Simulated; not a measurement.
## Sb on the Ga site (Sb_Ga) in wurtzite GaN

All values below come from PBE, PAW (plane waves to 420 eV). Cell: 96 sites, 3×2×2 repeats of a cell of 8 atoms; final energies on a 2×2×2 shifted mesh. Site at the start: the Ga site. Finite-size correction: monopole term and site-potential alignment. Dielectric constants: PBE linear response of the host. Host gap at this level: 1.71 eV. A cell of this size leaves errors of a few tenths of an eV. PBE underestimates the host's gap, which shifts levels and can delocalise carriers. Spin–orbit coupling is left out, which matters for these heavy elements. Each state is the lowest found from its start.

Formation energies E_f are given with the Fermi level at the valence-band maximum. Chemical conditions: Ga-rich (Δμ(Ga) = 0.00 eV, Δμ(Sb) = -0.32 eV, bounded by zinc-blende GaSb; only phases computed here count, gases as isolated molecules at 0 K). Reference phases: Ga: alpha gallium, Sb: rhombohedral Sb.

Charges with a result: +2, +1, 0, −1. Others weren't obtained, and one of them could lie lower, also by skipping a charge.

```json
[
 {"charge": "+2", "moment (μB)": "not spin-polarised", "largest move off a lattice site (Å)": "0.09", "image correction with alignment (eV)": "0.98", "E_f, Ga-rich (eV)": "1.33"},
 {"charge": "+1†", "moment (μB)": "1.0", "largest move off a lattice site (Å)": "0.17", "image correction with alignment (eV)": "0.33", "E_f, Ga-rich (eV)": "–"},
 {"charge": "0*", "moment (μB)": "not spin-polarised", "largest move off a lattice site (Å)": "0.35", "image correction with alignment (eV)": "–", "E_f, Ga-rich (eV)": "–"},
 {"charge": "−1*", "moment (μB)": "quenched", "largest move off a lattice site (Å)": "0.40", "image correction with alignment (eV)": "–", "E_f, Ga-rich (eV)": "–"}
]
```

* At charges 0 and −1 electrons occupy the conduction band at this level, so this cell gives these charges no level. That doesn't show the defect to be shallow: atoms move much further than at charge +2, which suggests that part of the added charge sits at the defect.

† Not settled in this cell, so no level is given: charge +1: carriers not clearly localised.

Starting moments that weren't kept: charge −1 began with 1 μB and ended with 0.0.

Flagged in the runs: a host whose relaxation on this sampling wasn't shown to rest, a strain field that reaches the edge of the cell.
